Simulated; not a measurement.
Input and output of a self-consistent single point for the (001) slab of ZrC (cut from a parent of space group no. 225; 8 atoms in the cell).

Method of the run: PBE, PAW files (plane waves).

The change in words: vacuum of 6 angstrom (first run: 14 Å); efield.axis: default → 3; efield.dipole_correction: default → true. Reference geometry:
```
CELL_PARAMETERS angstrom
      3.33337     0.00000     0.00000
     -3.33337     3.33337     0.00000
      0.00000     0.00000    21.07120
ATOMIC_POSITIONS crystal
  C  0.00000 0.50000 0.44407
  C  0.00000 0.00000 0.33221
  C  0.00000 0.50000 0.66779
  C  0.00000 0.00000 0.55593
  Zr 0.00000 0.00000 0.44407
  Zr 0.00000 0.50000 0.33221
  Zr 0.00000 0.00000 0.66779
  Zr 0.00000 0.50000 0.55593
```

Reference input (self-consistent single point, DFT, PBE, plane waves, PAW files): basis.ecutwfc = 420 eV; kpoints.mp_grid.grid = 13 13 1; hamiltonian.xc = pbe; hamiltonian.pseudopotentials = {kind: paw} (the program's default PAW files); scf.occupations.method = fermi_dirac; scf.occupations.width = 0.1 eV. This run's input differs from it in these lines:

Input:
```diff
@@ -5,12 +5,12 @@
     - [-3.333372, 3.333372, 0.000000]
-    - [0.000000, 0.000000, 21.071198]
+    - [0.000000, 0.000000, 13.071199]
   atoms:
-    - { symbol: C, position: [1.000000, 0.500000, 0.444071] }
-    - { symbol: C, position: [0.000000, 0.000000, 0.332207] }
-    - { symbol: C, position: [1.000000, 0.500000, 0.667793] }
-    - { symbol: C, position: [0.000000, 0.000000, 0.555929] }
-    - { symbol: Zr, position: [0.000000, 0.000000, 0.444071] }
-    - { symbol: Zr, position: [1.000000, 0.500000, 0.332207] }
-    - { symbol: Zr, position: [0.000000, 0.000000, 0.667793] }
-    - { symbol: Zr, position: [1.000000, 0.500000, 0.555929] }
+    - { symbol: C, position: [1.000000, 0.500000, 0.409841] }
+    - { symbol: C, position: [0.000000, 0.000000, 0.229512] }
+    - { symbol: C, position: [1.000000, 0.500000, 0.770488] }
+    - { symbol: C, position: [0.000000, 0.000000, 0.590159] }
+    - { symbol: Zr, position: [0.000000, 0.000000, 0.409841] }
+    - { symbol: Zr, position: [1.000000, 0.500000, 0.229512] }
+    - { symbol: Zr, position: [0.000000, 0.000000, 0.770488] }
+    - { symbol: Zr, position: [1.000000, 0.500000, 0.590159] }
 basis:
@@ -22,2 +22,5 @@
   pseudopotentials: { kind: paw }
+efield:
+  axis: 3
+  dipole_correction: true
 scf:
@@ -27,3 +30,2 @@
   eigenvalues: true
-  stress: true
```

Log, with long lists cut:

```
SCF iter   1: F=—  HF=-17754.037232 eV  |F-HF|=—  |Δ(HF+E_count)|=         —  Δρ=1.26e-1  dr2=4.40e1  ethr=3.10e-3  p=0.000 e·Å  D=3.51e-14 V/Å  ΔV_dip=-0.00 eV  dr2_dipole=2.32e-7  V_vac-E_F(+/−)=7.83/8.35 eV  ⟨swp⟩=6.2  Hψ=4692  notcnv=0
all-band conjugate gradients solve this SCF's bands
efield: sawtooth ramp at fractional position 0.9500 (placed from the atoms, in the widest stretch of the axis that holds none …
   [... lines left out ...]
WARN: efield: at this solve's end the planar-averaged density reaches 4.91e-2 e/Å³ inside the ramp window [0.8735, 0.1265] (bound 1e-5 e/Å³) …
SCF 1 converged in 12 iterations: F = -17743.719019 eV  dr2 = 1.17e-8
Free energy (F): -17743.719019 eV
Internal energy: -17743.673204 eV  (E = F + TS)
E sigma→0 (E₀):  -17743.696112 eV
Entropy (-TS):   -0.045815 eV (-5.727 meV/atom)
Fermi energy:    9.701275 eV
Dipole field:    D = -0.000017 V/Å  (p = -0.000014 e·Å, saw-weighted, corrected)
Work function:   Φ+ = withheld (plateau slope 4.3e0 eV/Å)   Φ− = withheld (plateau slope 3.0e0 eV/Å)
Levels:          The Fermi level and band energies are counted from a zero that moves with the ramp; work functions are not
Vacuum region:   at the solve's end the planar-averaged density reaches 4.91e-2 e/Å³ inside the ramp window [0.8735, 0.1265] (bound 1e-5 e/Å³)
--- Forces (eV/Å), atoms counted from 1 ---
  atom   1  C      0.00000000     0.00000000    -0.54872224
  atom   2  C     -0.00000000     0.00000000    -0.46078725
  atom   3  C      0.00000000     0.00000000     0.46094754
  atom   4  C      0.00000000     0.00000000     0.54866447
  atom   5  Zr    -0.00000000     0.00000000     0.06546384
  atom   6  Zr    -0.00000000     0.00000000     1.23229544
  atom   7  Zr     0.00000000     0.00000000    -1.23223041
  atom   8  Zr    -0.00000000     0.00000000    -0.06552209
```

The run converged in 12 iterations. Against the reference run the free energy goes up by 2.9 meV/atom and the largest force goes from 1.157 to 1.232 eV/Å.

The starting cell has typed, rounded lattice constants, without a prior relaxation at this level. The slab is cut from that crystal, and its faces are unrelaxed. Its lattice was rescaled by up to half a per cent. Spin polarisation is off, though cut faces can carry moments; the slab shows no gap. Forces in this geometry exceed 1 eV/Å.
